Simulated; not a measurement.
A structure of AlN 3C slid on a glide plane (in a parent form that need not be the stable one) off equilibrium:

```
CELL_PARAMETERS angstrom
      3.11347     0.00000     0.00000
     -1.55674     2.69635     0.00000
      0.00000     0.89878    15.25283
ATOMIC_POSITIONS crystal
  Al 0.00000 0.00000 0.00000
  N  0.97917 0.95833 0.12500
  Al 0.30555 0.61111 0.16667
  N  0.28472 0.56944 0.29167
  Al 0.61111 0.22222 0.33333
  N  0.59028 0.18056 0.45833
  Al 0.91667 0.83333 0.50000
  N  0.89583 0.79167 0.62500
  Al 0.22222 0.44444 0.66667
  N  0.20139 0.40278 0.79167
  Al 0.52778 0.05556 0.83333
  N  0.50695 0.01389 0.95833
```

Computed with PBE (plane waves to 420 eV, PAW). Spin–orbit coupling is left out. Its k-point mesh 9×9×2, Fermi–Dirac width 0.01 eV.

**Question.** What forces act on the atoms (eV/Å, in the order given)?

**Answer.** 
| atom | Fx | Fy | Fz |
|---|---|---|---|
| Al1 | 0.000 | 0.038 | 3.045 |
| N2 | 0.000 | -0.010 | 0.037 |
| Al3 | 0.000 | 0.060 | -0.138 |
| N4 | 0.000 | -0.014 | 0.013 |
| Al5 | 0.000 | 0.000 | -0.013 |
| N6 | 0.000 | -0.001 | 0.013 |
| Al7 | 0.000 | 0.000 | -0.013 |
| N8 | 0.000 | -0.001 | 0.014 |
| Al9 | 0.000 | -0.008 | -0.013 |
| N10 | 0.000 | -0.036 | 0.023 |
| Al11 | 0.000 | -0.003 | 0.055 |
| N12 | 0.000 | -0.024 | -3.023 |
